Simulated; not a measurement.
**Input and output of a self-consistent single point for HRh (Fm-3m, 2 atoms in the cell) (unnamed code)**

Method of the run: LDA (PW92), default PAW files made with PBE (plane waves; the unnamed code).

Input:

Unnamed-code input:
```yaml
# HRh
crystal:
  lattice:
    - [0.000000, 2.022542, 2.022542]
    - [2.022542, 0.000000, 2.022542]
    - [2.022542, 2.022542, 0.000000]
  atoms:
    - { symbol: H, position: [0.500000, 0.500000, 0.500000] }
    - { symbol: Rh, position: [0.000000, 0.000000, 0.000000], spin: 1.0 }
basis:
  ecutwfc: 420.0 eV
kpoints:
  mp_grid: { grid: [14, 14, 14] }
hamiltonian:
  xc: lda
  pseudopotentials: { kind: paw }
magnetization:
  spin_polarized: true
scf:
  occupations: { method: gaussian, width: 0.1 eV }
output:
  forces: true
  eigenvalues: true
  stress: true
```

The program printed (abridged):

```
WARN dft: RAYON_NUM_THREADS=1 ignored (pool sized by the plan → 1); use --threads N
Pseudopotentials: kind: paw
Pseudopotential: H, paw, valence charge 1
Pseudopotential: Rh, paw, valence charge 17
Crystal: 2 atoms, lattice volume = 16.547 Å³
Basis set: ecut = 420 eV, 331 PW (Γ)
Bands: 14, of which v1, the nominal top of the filled ones, is band 9 counted from 1 (8 counted from 0)
Symmetry: 48 space group operations
Space group: Fm-3m (ITA 225), of the structure as read, at distance tolerance 2.5e-5 Å
Magnetic group: BNS 225.116 (UNI 1618), of the structure as read, at distance tolerance 2.5e-5 Å
k-points: 104 of 2744
PAW frozen core: Rh, regenerated for the run's functional, and the local potential with it
Initial density: superposition of atomic densities (chi_scale 0.1, normalization cell)
Starting moments: Σ|m| = 1 μB on 1 of 2 sites
Initial wavefunctions: pseudopotential atomic-orbital guess
Eigensolver: davidson
Functional: x = slater, c = lda
SCF iter   1: F=—  HF=-6295.203848 eV  |F-HF|=—  |Δ(HF+E_count)|=         —  Δρ=8.64e-2 (↑8.64e-2 ↓3.12e-2)  dr2=1.86e0  dr2_m=2.60e-1  M=0.190 μB ∫|m|=0.194 μB  β_m=0.30  ethr=3.10e-3  ⟨swp⟩=4.4  Hψ=14509  notcnv=0
Mixer restart at iter 1: flushing history
all-band conjugate gradients solve this SCF's bands
preconditioner: auto → none
SCF iter   2: F=—  HF=-6294.582835 eV  |F-HF|=—  |Δ(HF+E_count)|=   6.21e-1  Δρ=5.61e-2 (↑5.61e-2 ↓2.09e-2)  dr2=6.94e-1  dr2_m=1.34e-1  M=0.174 μB ∫|m|=0.178 μB  β_m=0.54  ethr=3.10e-3  ⟨swp⟩=2.0  Hψ=5448  notcnv=0  defer=97
SCF iter   3: F=—  HF=-6294.268219 eV  |F-HF|=—  |Δ(HF+E_count)|=   3.15e-1  Δρ=1.08e-2 (↑8.85e-3 ↓1.08e-2)  dr2=5.05e-3  dr2_m=1.15e-2  M=0.097 μB ∫|m|=0.101 μB  β_m=0.77  ethr=3.10e-3  ⟨swp⟩=2.0  Hψ=4642  notcnv=0  defer=97
SCF iter   4: F=—  HF=-6294.280541 eV  |F-HF|=—  |Δ(HF+E_count)|=   1.23e-2  Δρ=3.41e-3 (↑3.41e-3 ↓2.10e-3)  dr2=5.16e-4  dr2_m=1.06e-3  M=0.033 μB ∫|m|=0.035 μB  β_m=0.85  ethr=2.81e-5  ⟨swp⟩=2.0  Hψ=6404  notcnv=0  defer=94
SCF iter   5: F=—  HF=-6294.280250 eV  |F-HF|=—  |Δ(HF+E_count)|=   2.91e-4  Δρ=1.02e-3 (↑1.02e-3 ↓7.56e-4)  dr2=1.60e-5  dr2_m=1.17e-4  M=0.010 μB ∫|m|=0.011 μB  β_m=0.93  ethr=2.87e-6  ⟨swp⟩=1.8  Hψ=3567  notcnv=0  defer=94
SCF iter   6: F=—  HF=-6294.280231 eV  |F-HF|=—  |Δ(HF+E_count)|=   1.85e-5  Δρ=2.65e-4 (↑2.65e-4 ↓1.66e-4)  dr2=3.22e-5  dr2_m=4.44e-7  M=0.001 μB ∫|m|=0.001 μB  β_m=0.94  ethr=8.88e-8  ⟨swp⟩=2.2  Hψ=4370  notcnv=0  defer=94
SCF iter   7: F=—  HF=-6294.280229 eV  |F-HF|=—  |Δ(HF+E_count)|=   2.45e-6  Δρ=7.98e-5 (↑7.98e-5 ↓6.08e-5)  dr2=9.11e-8  dr2_m=7.42e-7  M=0.001 μB ∫|m|=0.001 μB  β_m=0.97  ethr=8.88e-8  ⟨swp⟩=2.3  Hψ=4144  notcnv=0  defer=94
SCF iter   8: F=—  HF=-6294.280229 eV  |F-HF|=—  |Δ(HF+E_count)|=   5.45e-9  Δρ=1.09e-5 (↑6.13e-6 ↓1.09e-5)  dr2=4.64e-8  dr2_m=1.41e-9  M=-0.000 μB ∫|m|=0.000 μB  β_m=0.89  ethr=5.06e-10  ⟨swp⟩=2.2  Hψ=4637  notcnv=0  defer=94
SCF iter   9: F=—  HF=-6294.280229 eV  |F-HF|=—  |Δ(HF+E_count)|=   9.02e-9  Δρ=2.44e-6 (↑2.44e-6 ↓2.27e-6)  dr2=2.48e-11  dr2_m=8.26e-10  M=-0.000 μB ∫|m|=0.000 μB  β_m=0.95  ethr=2.58e-10  ⟨swp⟩=2.1  Hψ=3842  notcnv=0  defer=94
SCF iter  10: F=—  HF=-6294.280229 eV  |F-HF|=—  |Δ(HF+E_count)|=  2.24e-10  Δρ=3.51e-7 (↑9.16e-8 ↓3.51e-7)  dr2=2.89e-11  dr2_m=3.72e-12  M=0.000 μB ∫|m|=0.000 μB  β_m=0.94  ethr=1.00e-12  ⟨swp⟩=2.5  Hψ=4747  notcnv=0  defer=94
SCF iter  11: F=-6294.280229 eV  HF=-6294.280229 eV  |F-HF|=9.09e-13  |Δ(HF+E_count)|=  3.64e-12  Δρ=7.15e-8 (↑2.17e-8 ↓7.15e-8)  dr2=6.61e-13  dr2_m=2.85e-13  M=0.000 μB ∫|m|=0.000 μB  ethr=1.00e-12  ⟨swp⟩=3.3  Hψ=8340  notcnv=0
SCF 1 converged in 11 iterations: F = -6294.280229 eV  dr2 = 6.61e-13
Crystal: 2 atoms, lattice volume = 16.547 Å³
Initial density: read from a saved state, or passed on in memory by an earlier SCF of this step, an earlier step, the calling program or the single point that …
Starting moments: Σ|m| = 1 μB on 1 of 2 sites; this step starts from the density that it was given
Initial wavefunctions: those read from a saved state, or passed on in memory by an earlier step or the calling program
iter 1 solved again at ethr=1.00e-12 eV; its pass at ethr=5.56e-6 eV (dr2=6.89e-13 eV) is discarded
SCF iter   1: F=—  HF=-6294.280229 eV  |F-HF|=—  |Δ(HF+E_count)|=         —  Δρ=7.20e-8 (↑2.16e-8 ↓7.20e-8)  dr2=6.83e-13  dr2_m=2.87e-13  M=0.000 μB ∫|m|=0.000 μB  ethr=1.00e-12  ⟨swp⟩=1.0  Hψ=19710  notcnv=0
preconditioner: auto → none
SCF iter   2: F=—  HF=-6294.268995 eV  |F-HF|=—  |Δ(HF+E_count)|=   1.12e-2  Δρ=9.12e-3 (↑9.12e-3 ↓7.63e-3)  dr2=4.30e-4  dr2_m=1.05e-2  M=0.427 μB ∫|m|=0.453 μB  ethr=5.56e-6  ⟨swp⟩=1.0  Hψ=16797  notcnv=0
SCF iter   3: F=—  HF=-6294.279258 eV  |F-HF|=—  |Δ(HF+E_count)|=   1.03e-2  Δρ=2.24e-3 (↑1.60e-3 ↓2.24e-3)  dr2=7.86e-5  dr2_m=5.49e-4  M=0.157 μB ∫|m|=0.166 μB  ethr=5.56e-6  ⟨swp⟩=1.0  Hψ=8447  notcnv=0
SCF iter   4: F=—  HF=-6294.280228 eV  |F-HF|=—  |Δ(HF+E_count)|=   9.70e-4  Δρ=6.16e-5 (↑6.16e-5 ↓4.33e-5)  dr2=1.85e-7  dr2_m=3.87e-7  M=0.003 μB ∫|m|=0.003 μB  ethr=4.51e-6  ⟨swp⟩=1.0  Hψ=6656  notcnv=0
an SCF towards Hund's moment on open shells that bore less, with the run's symmetry operations kept, reached no lower state that the run goes on to …
WARN: the starting moments were not kept: the SCF closed with an absolute magnetisation of 4.2e-6 μB, where they sum to 1 μB in size (1 site) …
SCF converged after 11 iterations
Magnetization: 0.0000 μB (9.0000 up, 9.0000 down)
Absolute magnetization: 0.0000 μB (∫|ρ↑−ρ↓|, with the PAW one-centre terms)
Spin contamination: 0.0000 ħ² per cell (⟨S²⟩ above its minimum at these occupations)
Per-site moments (μB) at R_I (Å): [(-6.040708435834218e-8, 0.834298575), (3.4226307168261113e-6, 0.834298575)]
Free energy (F): -6294.280229 eV
Harris-Foulkes:  -6294.280229 eV  (|F-HF|=9.09e-13)
Internal energy: -6294.268583 eV  (E = F + TS)
E sigma→0 (E₀):  -6294.274406 eV
Entropy (-TS):   -0.011646 eV (-5.823 meV/atom)
Fermi energy:    19.042437 eV
--- Per-component energies (eV) ---
  E_band       = -126.170126
  E_kinetic    = 587.570381
  E_local      = -1725.976163  (includes V_loc(G=0)·N_el)
  E_nonlocal   = 363.410314
  E_hartree    = 607.314808
  E_xc         = -229.383736
  E_vxc        = -289.611209  (∫ρ·V_xc dr)
  E_paw        = -3465.314424  (= ΣΔE_a)
  E_vpaw       = -276.193027  (= ΣTr[D̂ρ^β])
  E_aug_tail   = 0.000001  (compensation charges beyond the density's cutoff)
  E_ewald      = -2432.512246
  E_core_change = 0.622482  (= ΣΔE_core)
  E_smearing   = -0.011646  (= −TS)
  E_closure    = 0.000000  (closes the sum)
  Σ components = -6294.280229   (vs F -6294.280229, Δ=0.00e0)
--- Forces (eV/Å), atoms counted from 1 ---
  atom   1  H      0.00000000    -0.00000000     0.00000000
  atom   2  Rh    -0.00000000     0.00000000     0.00000000
  max |Σ_I F_I| component: 2.47e-31 eV/Å
--- Stress (GPa, compression-positive) ---
      -14.482009      -0.000000      -0.000000
        0.000000     -14.482009       0.000000
        0.000000       0.000000     -14.482009
  P = ⅓ Tr σ = -14.4820 GPa (-144.820 kbar)
  The stress holds the Pulay correction. Without it, at fixed plane waves, as pw.x and ABINIT print it: P = -14.6435 GPa
--- Band table (eV; the first three rows and the last of 208) ---
  k-point 0 ↑: bands = ["-59.2882", "-27.0491", "-27.0491", "-27.0491", "8.3656", "16.2477", "16.2477", "16.2477", "17.7442", "17.7442", "30.5128", "33.9386", "35.6582", "35.6582"]
  k-point 1 ↑: bands = ["-59.2856", "-27.0702", "-27.0519", "-27.0519", "8.5259", "16.1690", "16.3100", "16.3100", "17.6999", "17.6999", "29.7573", "34.1396", "35.8967", "35.8967"]
  k-point 2 ↑: bands = ["-59.2783", "-27.1291", "-27.0599", "-27.0599", "8.9931", "15.9512", "16.4421", "16.4421", "17.6341", "17.6341", "28.3216", "34.5077", "36.5671", "36.5671"]
  k-point 103 ↓: bands = ["-59.2183", "-27.3446", "-27.2928", "-27.2069", "11.3514", "15.1046", "15.9862", "17.4517", "19.4874", "23.9525", "25.1137", "26.6640", "27.0859", "39.3407"]
```

The run converged in 11 iterations. The 4 iterations printed after that belong to a search for a lower magnetic state, which found none.

The starting cell comes from a database of computed structures (which also holds hypothetical and non-ambient phases and stackings), without a prior relaxation at this level. Its lattice was rescaled by up to half a per cent. The starting moments vanished: the run ended non-magnetic. The program warned that a starting moment was not kept. With a pressure of about -14 GPa the cell is away from its equilibrium volume at this level. The unnamed code's pressure includes its estimate of the finite-basis (Pulay) stress.
